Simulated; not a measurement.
# Si (P6₃/mmc, No. 194; start mp-165; another form than the element's usual one): smallest direct gap on the k points sampled by level of theory

No measured value is used here.

| level (code) | value (eV) |
|---|---|
| LDA | 0.94 |
| PBEsol | [?] |
| r²SCAN | [?] |
| HSE06 | 1.70 |
| PBE0 | 2.34 |
| r²SCAN0 | 2.50 |
| G0W0@HSE06 | 1.95 ± 0.01 |
| G0W0@PBEsol | 1.63 ± 0.001 |

Problem. Some entries are withheld; supply them.

Solution. 
- PBEsol, value (eV): 0.97
- r²SCAN, value (eV): 1.37

Computed values are for a static lattice.  A ± on a computed value is a rough bar: the spread of its extrapolation, a floor set from checks against published values, or a statistical error. G0W0@HSE06: GW on a hybrid start was not checked against another program. The density-functional and hybrid values share one cell (a = 3.825 Å, c = 6.324 Å); the G0W0 values are at a slightly different one (a = 3.830 Å, c = 6.315 Å). Cutoffs and k meshes differ between the levels. The program's density-functional and Hartree–Fock values are scalar-relativistic unless marked +SOC, with PAW data made under PBE.

A start named mp-… is a Materials Project structure, which can be a computed phase never made.
